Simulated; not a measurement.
In a bare Au wire along [110], 19 atoms a period, spin-degenerate bands cross the Fermi level 16 times between Γ and the zone edge.

Method: PBE (plane waves to 420 eV, PAW). Mesh 1×1×22. No spin polarisation. It repeats along c; a and b span vacuum. An idealised model, cut from the bulk lattice. Only distortions within the start's symmetry and period were free. Values not marked SOC lack spin–orbit coupling.

Task: What are the conductance and the two-terminal resistance of a perfect, endless piece?

Result: Each crossing on the half of the zone with k > 0 has a partner at −k, so it gives one mode in each direction. Counting spin there are 32 modes, each carrying e²/h = 38.74 μS. G = 32 × 38.74 = 1239.7 μS and R = 1/G = 0.81 kΩ, whatever the length. Scattering by phonons, roughness and contacts can only raise R.
